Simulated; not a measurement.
Take Rh in the fcc (Cu type) structure (space group Fm-3m, No. 225; a = 3.800 Å) as the base.

The other end (x = 1) is Bi in the fcc (Cu type) structure (space group Fm-3m, No. 225; a hypothetical phase, not in the database extracts checked): 31.33 Å³/atom, gap zero; this end may not be an ambient phase.

Calculations: r2SCAN (plane waves to 500 eV, PAW, no SOC).

Base values:

- Shortest interatomic distance: 2.687 Å

Now apply this change: Bi replaces 33.3 % of the Rh, ordered in a cell of 3 atoms (starting symmetry P-3m1) and fully relaxed.

Starting cell:

```yaml
crystal:
  lattice:
    - [-2.13961, 0.00000, -2.13961]
    - [2.13961, -2.13961, 0.00000]
    - [-4.27922, -4.27922, 4.27922]
  atoms:
    - { symbol: Rh, position: [0.00000, 0.00000, 0.00000] }
    - { symbol: Bi, position: [0.33333, 0.66667, 0.66667] }
    - { symbol: Rh, position: [0.66667, 0.33333, 0.33333] }
```

Q: Estimate the effect on the mixing energy, shortest interatomic distance and deviation of the volume from the linear.

A: The mixing energy comes out as +0.32 eV/atom (to 0.01 eV only: unlike meshes or grids) (against an end that may be hypothetical); the shortest interatomic distance goes up by 0.048 Å, from 2.687 Å to 2.735 Å; the deviation of the volume from the linear (Vegard-type) interpolation is -6.9 %.

These are small ordered cells, not random alloys; other orderings at the same x differ. Whether these cells are dynamically stable was not tested. All final runs are without spin polarisation. An odd electron count without spin: BiRh2. Under x(Bi) = 0.333, 3 atoms, P-3m1 the cell changed shape so far that it is another structure.

The program is an electronic-structure code.
